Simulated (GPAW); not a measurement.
Input and output of a self-consistent single point for CuInS2 (I-42d, 8 atoms in the cell) (GPAW).

Method of the run: GLLB-SC potential, GPAW PAW datasets GLLBSC (gpaw-data 1.0.1) (plane waves; GPAW 25.7.0).

```
CuInS2
1.0
   -2.69762     2.69762     5.43923
    2.69762    -2.69762     5.43923
    2.69762     2.69762    -5.43923
In Cu S
2 2 4
Cartesian
  0.00000   0.00000   5.43923
  2.69762   0.00000   2.71962
  0.00000   0.00000   0.00000
  0.00000   2.69762   2.71962
  1.45672   1.34881   6.79904
  4.04644   1.24091  -1.35981
  1.24091   1.34881   1.35981
 -1.34881   1.45672   4.07942
```

Reference input (self-consistent single point, DFT PBE, plane waves, GPAW PAW datasets PBE (gpaw-data 1.0.1)): mode = pw; ecut = 800 eV; xc = PBE; kpts = 3 3 3; mesh shift (steps) = 0 0 0; occupations.name = fermi-dirac; occupations.width = 0.02 eV; nbands = -6; convergence.forces = 0.001 eV/Å; convergence.bands = -4; symmetry.symmorphic = false; symmetry.tolerance = 0.0005. This run's input differs from it in these lines:

```diff
@@ -1,3 +1,2 @@
 from ase import Atoms
-from ase.units import GPa
 from gpaw import GPAW
@@ -19,3 +18,3 @@
 calc = GPAW(mode={'name': 'pw', 'ecut': 800},
-            xc='PBE',
+            xc='GLLBSC',
             kpts=(3, 3, 3),
@@ -23,3 +22,3 @@
             nbands=-6,
-            convergence={'forces': 0.001, 'bands': -4},
+            convergence={'bands': -4},
             symmetry={'symmorphic': False, 'tolerance': 0.0005},
@@ -31,7 +30,8 @@
 print('Energy (eV):', round(energy, 6))
-forces = atoms.get_forces()
-print('Forces (eV/Ang):')
-print(forces.round(5))
-stress = atoms.get_stress()
-print('Stress (GPa, Voigt):', (stress / GPa).round(4))
 
+response = calc.hamiltonian.xc.response
+homo, lumo = calc.get_homo_lumo()
+dxc_pot = response.calculate_discontinuity_potential(homo, lumo)
+ks_gap, dxc = response.calculate_discontinuity(dxc_pot)
+print(f'KS gap {ks_gap:.3f} eV, discontinuity {dxc:.3f} eV, fundamental gap {ks_gap + dxc:.3f} eV')
+
```

Its files differ too (potentials: GPAW PAW datasets GLLBSC (gpaw-data 1.0.1)).

Log, with long lists cut:

```
     iter     time        total  log10-change:
                         energy   eigst   dens
iter:   1 --:--:--   -41.150109   +0.39
iter:   2 --:--:--   -37.631715   -0.52  -1.13
iter:   3 --:--:--   -37.619382   -1.77  -1.21
iter:   4 --:--:--   -36.061037   -1.14  -1.27
iter:   5 --:--:--   -36.098231   -2.24  -1.73
   [... 2 lines left out ...]
iter:   8 --:--:--   -35.439511   -2.87  -2.12
iter:   9 --:--:--   -35.499148   -3.40  -2.40
iter:  10 --:--:--   -35.595133   -3.23  -2.49
iter:  11 --:--:--   -35.574189   -4.26  -2.95
iter:  12 --:--:--   -35.570965c  -5.31  -2.97
iter:  13 --:--:--   -35.553734c  -4.51  -3.01
   [... lines left out ...]
iter:  17 --:--:--   -35.582451c  -4.89  -3.00
iter:  18 --:--:--   -35.572102c  -5.38  -3.09
iter:  19 --:--:--   -35.544231   -4.57  -3.17
iter:  20 --:--:--   -35.540035c  -5.63  -3.46
iter:  21 --:--:--   -35.538699c  -6.06  -3.68
iter:  22 --:--:--   -35.535700c  -6.38  -3.73
iter:  23 --:--:--   -35.535947c  -6.76  -3.76
iter:  24 --:--:--   -35.533166c  -6.67  -3.84
iter:  25 --:--:--   -35.527658c  -6.10  -3.97
iter:  26 --:--:--   -35.527461c  -7.32  -4.18c
iter:  27 --:--:--   -35.526546c  -7.22  -4.15c
iter:  28 --:--:--   -35.528061c  -7.09  -4.10c
iter:  29 --:--:--   -35.527756c  -8.12c -4.13c
Converged after 29 iterations.

Dipole moment: (2.772705, -2.772705, 0.000000) |e|*Ang

Energy contributions relative to reference atoms: (reference = -453131.299402)

Kinetic:       +136.192927
Potential:     -125.599690
External:        +0.000000
XC:             -47.396843
Entropy (-ST):   -0.000000
Local:           +1.275850
SIC:             +0.000000
--------------------------
Free energy:    -35.527756
Extrapolated:   -35.527756

GLLBSC response reference energy: 4.80303 eV (from HOMO)

Showing only first 2 kpts
 Kpt  Band  Eigenvalues  Occupancy
  0    34      4.80290    2.00000
  0    35      4.80291    2.00000
  0    36      5.98564    0.00000
  0    37      7.59380    0.00000

  1    34      4.02309    2.00000
  1    35      4.50680    2.00000
  1    36      7.55044    0.00000
  1    37      7.92214    0.00000

Fermi level: 5.34846

Gap: 1.183 eV
Transition (v -> c):
  (s=0, k=0, n=35, [0.00, 0.00, 0.00]) -> (s=0, k=0, n=36, [0.00, 0.00, 0.00])
No difference between direct/indirect transitions
Energy (eV): -35.527756
KS gap 1.183 eV, discontinuity 0.484 eV, fundamental gap 1.667 eV
```

The run converged in 29 iterations. Against the reference run the Kohn-Sham gap on the mesh goes from 0.408 to 1.183 eV; the derivative discontinuity comes on top of the latter. GLLB-SC is a model potential without an energy functional of its own, so the total energies in the log have no physical meaning and can't be compared with PBE's.

The starting cell has typed, rounded lattice constants, without a prior relaxation at this level. Its lattice was rescaled by a random factor within 2.5 % of one.

Cost on one core of a shared machine: roughly 80 s.
